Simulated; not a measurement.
## ScAl3 (Pm-3m): resistivity and electron-phonon coupling

Consider the following.

```yaml
crystal:
  lattice:
    - [4.10635, 0.00000, 0.00000]
    - [0.00000, 4.10635, 0.00000]
    - [0.00000, 0.00000, 4.10635]
  atoms:
    - { symbol: Sc, position: [0.00000, 0.00000, 0.00000] }
    - { symbol: Al, position: [0.50000, 0.00000, 0.50000] }
    - { symbol: Al, position: [0.00000, 0.50000, 0.50000] }
    - { symbol: Al, position: [0.50000, 0.50000, 0.00000] }
```

Computed with PBE, DFPT electron-phonon coupling, linearised Boltzmann equation (plane waves, PAW, scalar-relativistic). Condition of this run: functional PBE, cell relaxed with it. Cell: relaxed with this functional, without spin-orbit coupling.

```json
{
 "resistivity at 300 K": "7.2 μΩ·cm",
 "resistivity at 77 K": "0.41 μΩ·cm",
 "electron mean free path at 300 K (weighted by the current that each state carries)": "20.0 nm",
 "density of states at the Fermi level": "0.64 states/(eV·spin·cell)",
 "drude_plasma_energy": "5.7 eV",
 "Hall coefficient at 300 K": "-22 ×10⁻¹¹ m³/C"
}
```

A metal at this level (no band gap). Only scattering by harmonic phonons is included (no impurities, grain boundaries, electron-electron scattering or thermal expansion). Spin-orbit coupling is left out. The run warned that the eigensolver left some states short of its tolerance. Halving the electron mesh (20x20x20) moves the resistivity by up to 9 % at 300 K, the mean free path by up to 6 %. Smearing 0.20 eV; phonons on a 4x4x4 q mesh, which this run doesn't test and which matters most at low temperature.

Computed structure with no diffraction record at hand here (it may be known, metastable or hypothetical): ScAl3 (Pm-3m).
